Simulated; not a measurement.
**Defect calculation: C interstitial in 3C silicon carbide**

The numbers are results of PBE, PAW (plane waves to 420 eV), not measurements. A 2×2×2 supercell of 64 sites was used; the energies come from a 2×2×2 shifted sampling of its zone. Site at the start: void with 4Si nearest. Charged cells carry a point-charge image correction with potential alignment at far atoms. Dielectric constants: PBE linear response of the host. Host gap at this level: 1.37 eV. A cell of this size leaves errors of a few tenths of an eV. Levels are measured in PBE's own, too narrow, gap. Spin–orbit coupling is left out. Each state is the lowest found from its start. The neutral state was run without spin polarisation only; a triplet, which could lie lower and would shift ε(+1/0), was not tried from this start.

Formation energies E_f are given with the Fermi level at the valence-band maximum. Chemical conditions: C-rich (Δμ(C) = 0.00 eV; only phases computed here count, gases as isolated molecules at 0 K); Si-rich (Δμ(C) = -0.41 eV; only phases computed here count, gases as isolated molecules at 0 K). Reference phases: C: graphite.

The name describes the start; the neighbours show where the added atom ended.

```json
[
 {"charge": "+2", "moment (μB)": "not spin-polarised", "largest move off a lattice site (Å)": "0.64", "neighbours of the added atom at the end (Å)": "C 1.27, Si 1.88, Si 1.88", "image correction with alignment (eV)": "1.04", "E_f, C-rich (eV)": "4.54", "E_f, Si-rich (eV)": "4.95"},
 {"charge": "+1", "moment (μB)": "1.0", "largest move off a lattice site (Å)": "0.66", "neighbours of the added atom at the end (Å)": "C 1.32, Si 1.83, Si 1.83", "image correction with alignment (eV)": "0.33", "E_f, C-rich (eV)": "5.24", "E_f, Si-rich (eV)": "5.65"},
 {"charge": "0", "moment (μB)": "not spin-polarised", "largest move off a lattice site (Å)": "0.49", "neighbours of the added atom at the end (Å)": "C 1.37, Si 1.73, Si 1.92", "image correction with alignment (eV)": "0.00", "E_f, C-rich (eV)": "6.48", "E_f, Si-rich (eV)": "6.88"}
]
```

No other site or start that was run ended lower by more than 0.1 eV.

Transition levels above the valence-band maximum: ε(+2/+1) = 0.70 eV; ε(+1/0) = 1.23 eV. On the lower envelope of the bound states, inside the gap: (+2/+1) at 0.70 eV; (+1/0) at 1.23 eV.

Flagged in the runs: a strain field that reaches the edge of the cell.
